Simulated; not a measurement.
## Hypothetical Fm-3m BeBr2: pressure series

Take BeBr2 (space group Fm-3m, No. 225; a hypothetical phase, not in the database extracts checked) as the base.

```yaml
crystal:
  lattice:
    - [0.00000, 3.19646, 3.19646]
    - [3.19646, 0.00000, 3.19646]
    - [3.19646, 3.19646, 0.00000]
  atoms:
    - { symbol: Be, position: [0.00000, 0.00000, 0.00000] }
    - { symbol: Br, position: [0.25000, 0.25000, 0.25000] }
    - { symbol: Br, position: [0.75000, 0.75000, 0.75000] }
```

Cell and atoms are relaxed at each pressure.

Method: plane-wave PAW DFT at the PBEsol level (unnamed code 420 eV), without spin-orbit coupling.

| change | lattice parameter a | band gap |
|---|---|---|
| base | 6.393 Å | 0.30 eV |
| pressure −2 GPa | 6.480 Å | 0.22 eV |
| pressure −1 GPa | 6.435 Å | 0.26 eV |
| pressure 1.8 GPa | 6.327 Å | 0.37 eV |
| pressure 4.2 GPa | 6.251 Å | 0.45 eV |
| pressure 9 GPa | 6.129 Å | 0.29 eV |
| pressure 18 GPa | 5.955 Å | zero |
| pressure 30 GPa | 5.775 Å | zero |
| pressure 45 GPa | 5.599 Å | zero |
| pressure 60 GPa | 5.458 Å | zero |

The mesh was chosen for an insulator and is coarse for the gapless case. Load acts through the strain it causes; cell and atoms are relaxed under it. No phonon test of stability was made. No other phases were tried under pressure. All final runs are without spin polarisation. The zero or small gap of BeBr2 can change with the level of theory.
